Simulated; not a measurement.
Cell and atoms of amorphous Si24O51La2: The frame is taken from the quench, at a set temperature of 300 K (mean kinetic temperature of the stretch 357 K), run with the CHGNet potential and a short-range wall. O atoms were pushed apart under 1.9 Å during the dynamics, to hinder bonds among them. The volume is set by the preparation, not predicted. It is a model cell: composition and starting density were chosen by hand, and all elements were melted together. The stretch lasted under a few ps.

```
CELL_PARAMETERS angstrom
     10.53725     0.00000     0.00000
      0.00000    10.53725     0.00000
      0.00000     0.00000    10.53725
ATOMIC_POSITIONS crystal
  Si 0.64776 0.39136 0.71798
  Si 0.14994 0.87017 0.56478
  Si 0.97737 0.31161 0.15460
  Si 0.44243 0.34574 0.79392
  Si 0.85905 0.55964 0.74949
  Si 0.13155 0.58871 0.68720
  Si 0.84023 0.82450 0.22526
  Si 0.37646 0.81019 0.38879
  Si 0.21445 0.75619 0.88327
  Si 0.82990 0.07550 0.82822
  Si 0.03126 0.26683 0.43828
  Si 0.35990 0.03074 0.98425
  Si 0.32847 0.77726 0.13047
  Si 0.61330 0.97740 0.31772
  Si 0.90366 0.81317 0.91355
  Si 0.50144 0.87542 0.79886
  Si 0.27843 0.37129 0.55532
  Si 0.80540 0.45814 0.50426
  Si 0.44760 0.29613 0.07382
  Si 0.10457 0.00944 0.80744
  Si 0.69466 0.98913 0.59052
  Si 0.71373 0.17762 0.10123
  Si 0.82300 0.55508 0.23160
  Si 0.93084 0.97760 0.43149
  O  0.83715 0.23654 0.16895
  O  0.05284 0.27353 0.28563
  O  0.13615 0.98226 0.66074
  O  0.90426 0.68885 0.26690
  O  0.57728 0.92923 0.67069
  O  0.76963 0.44789 0.79811
  O  0.28732 0.84759 0.50629
  O  0.06485 0.85471 0.87346
  O  0.93965 0.38128 0.49647
  O  0.16700 0.27165 0.51640
  O  0.76614 0.50072 0.36514
  O  0.85568 0.67054 0.85426
  O  0.70095 0.85276 0.28104
  O  0.36180 0.92066 0.08561
  O  0.05197 0.88409 0.45482
  O  0.57741 0.25866 0.76826
  O  0.22376 0.03437 0.89901
  O  0.64112 0.04606 0.45395
  O  0.52048 0.48200 0.74117
  O  0.48238 0.00579 0.88775
  O  0.32685 0.82742 0.80103
  O  0.32283 0.32581 0.70631
  O  0.81527 0.91930 0.52480
  O  0.91032 0.95288 0.27642
  O  0.36448 0.16875 0.05744
  O  0.00448 0.51690 0.73413
  O  0.56835 0.76306 0.86864
  O  0.92996 0.45895 0.18370
  O  0.40910 0.39855 0.17865
  O  0.27195 0.78602 0.27323
  O  0.86594 0.83389 0.06621
  O  0.98950 0.10704 0.83678
  O  0.41107 0.37470 0.94029
  O  0.80293 0.58583 0.59555
  O  0.46909 0.92656 0.33382
  O  0.65287 0.07393 0.20030
  O  0.40051 0.37878 0.47163
  O  0.21148 0.51033 0.58367
  O  0.43763 0.66617 0.12532
  O  0.69688 0.56582 0.14566
  O  0.96494 0.12443 0.46503
  O  0.20492 0.61208 0.83133
  O  0.46947 0.69631 0.42678
  O  0.11496 0.73874 0.64310
  O  0.69668 0.36586 0.57201
  O  0.60662 0.28326 0.05666
  O  0.21097 0.74672 0.03385
  O  0.83529 0.91636 0.82443
  O  0.06133 0.28657 0.02503
  O  0.75858 0.10031 0.68954
  O  0.76544 0.11816 0.95649
  La 0.56394 0.58305 0.98203
  La 0.51078 0.50668 0.33550
```

Computed with PBE, scalar-relativistic without spin-orbit coupling (plane waves to 420 eV, PAW). Sampling: the zone centre alone; Fermi-Dirac width 0.02 eV; no spin polarisation.

### Question
What static pressure (without the ions' kinetic part) does the frame have on this sampling and cutoff?

### Answer
-0.77 GPa

### Question
What forces act on the atoms?

### Answer

| atom | Fx | Fy | Fz |
|---|---|---|---|
| Si1 | 0.42 | -1.19 | -1.24 |
| Si2 | 1.05 | -3.29 | -0.24 |
| Si3 | 2.23 | -0.65 | -3.98 |
| Si4 | 0.31 | 0.30 | -1.05 |
| Si5 | 0.89 | 1.01 | -2.27 |
| Si6 | 1.51 | 1.28 | 1.11 |
| Si7 | 1.40 | 0.92 | -1.20 |
| Si8 | 0.70 | 0.23 | -0.55 |
| Si9 | 0.32 | 0.30 | -1.42 |
| Si10 | 1.30 | -0.99 | -0.80 |
| Si11 | 0.00 | -0.97 | -0.60 |
| Si12 | -0.84 | 1.30 | -1.52 |
| Si13 | -0.18 | -0.61 | 0.50 |
| Si14 | -0.07 | -0.15 | -0.39 |
| Si15 | -0.64 | -0.21 | 0.61 |
| Si16 | -2.09 | 1.45 | 0.46 |
| Si17 | -0.21 | -0.45 | 2.02 |
| Si18 | 1.12 | -0.80 | 1.39 |
| Si19 | -0.53 | 0.73 | -0.11 |
| Si20 | 0.00 | 0.39 | 1.75 |
| Si21 | 0.36 | 2.17 | 0.08 |
| Si22 | 1.62 | -0.49 | -1.23 |
| Si23 | 2.02 | -0.15 | -0.86 |
| Si24 | 0.30 | -0.06 | -0.40 |
| O25 | -1.04 | -0.29 | -0.06 |
| O26 | 0.27 | 0.06 | 1.77 |
| O27 | -0.06 | 2.17 | 1.80 |
| O28 | -1.70 | -0.15 | -0.37 |
| O29 | -0.72 | -1.21 | 0.30 |
| O30 | -1.39 | -1.17 | 1.04 |
| O31 | 0.68 | 0.92 | 0.67 |
| O32 | -0.23 | -1.05 | -0.01 |
| O33 | -0.19 | -0.15 | -0.08 |
| O34 | -0.69 | -0.04 | -0.51 |
| O35 | -1.69 | -0.07 | 0.29 |
| O36 | 0.47 | 2.11 | 1.26 |
| O37 | -1.15 | -1.03 | -0.16 |
| O38 | 0.59 | -0.32 | 0.64 |
| O39 | -1.40 | 0.58 | -1.15 |
| O40 | -0.94 | 1.38 | 0.34 |
| O41 | 1.00 | 0.49 | 0.48 |
| O42 | -0.31 | 0.56 | 0.36 |
| O43 | 0.40 | -0.28 | 0.57 |
| O44 | -0.52 | -0.02 | -0.20 |
| O45 | 1.47 | 0.04 | 0.24 |
| O46 | -0.80 | -0.49 | -0.89 |
| O47 | 1.52 | -0.64 | 0.09 |
| O48 | 0.43 | 0.28 | 1.21 |
| O49 | 0.70 | -1.27 | -0.07 |
| O50 | -0.15 | -0.20 | -0.48 |
| O51 | 0.54 | -0.80 | 0.12 |
| O52 | -0.20 | 0.88 | -0.13 |
| O53 | 0.93 | -0.61 | 0.05 |
| O54 | 0.48 | -0.29 | 0.29 |
| O55 | 0.21 | -0.74 | -1.47 |
| O56 | -1.22 | -0.61 | -1.02 |
| O57 | 0.39 | 0.34 | -0.30 |
| O58 | 1.11 | -0.14 | 1.83 |
| O59 | -0.35 | 0.24 | -0.19 |
| O60 | -0.92 | 0.29 | -0.23 |
| O61 | 0.66 | 0.42 | -0.82 |
| O62 | -0.18 | 0.23 | 0.00 |
| O63 | -0.62 | 1.11 | 0.11 |
| O64 | 0.25 | 0.34 | 0.43 |
| O65 | -0.09 | 0.38 | 0.12 |
| O66 | -0.80 | -0.28 | -1.36 |
| O67 | -0.21 | -0.76 | -0.36 |
| O68 | -0.54 | -1.14 | 0.08 |
| O69 | -0.10 | 0.61 | -0.42 |
| O70 | -0.77 | -0.43 | 0.77 |
| O71 | 0.01 | -0.44 | 0.40 |
| O72 | -0.33 | -0.08 | 0.29 |
| O73 | -2.17 | 0.72 | 2.98 |
| O74 | 0.22 | -0.47 | 0.28 |
| O75 | -1.17 | 0.78 | 1.83 |
| La76 | -0.11 | -0.19 | -0.65 |
| La77 | -0.55 | 0.34 | 0.22 |
(forces in eV/Å)
